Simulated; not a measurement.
The structure below was relaxed with DFT with PBEsol, PAW potentials and a 420 eV plane-wave cutoff, no spin-orbit coupling.

Space group Pm-3m (No. 221); a = 2.9465 Å, b = 2.9465 Å, c = 2.9465 Å, α = 90.00°, β = 90.00°, γ = 90.00°

| atom | site | symmetry | x | y | z |
|---|---|---|---|---|---|
| Re | 1b | m-3m | 0.5000 | 0.5000 | 0.5000 |
| Cu | 1a | m-3m | 0.0000 | 0.0000 | 0.0000 |

Problem. Write out a cell with all atoms.

Solution. 
```cif
data_CuRe
_chemical_formula_sum 'Re1 Cu1'
_space_group_name_H-M_alt 'P 1'
_space_group_IT_number 1
_cell_length_a 2.94653
_cell_length_b 2.94653
_cell_length_c 2.94653
_cell_angle_alpha 90.000
_cell_angle_beta 90.000
_cell_angle_gamma 90.000
loop_
_space_group_symop_operation_xyz
  'x, y, z'
loop_
_atom_site_label
_atom_site_type_symbol
_atom_site_fract_x
_atom_site_fract_y
_atom_site_fract_z
_atom_site_occupancy
Re1 Re 0.50000 0.50000 0.50000 1
Cu1 Cu 0.00000 0.00000 0.00000 1
```
This is the conventional cell.

Whether these cells are dynamically stable was not tested. The final runs are not spin-polarised. The cell was made from ZnCu by this change: Zn → Re; the result is a hypothetical phase, not in the database extracts checked.
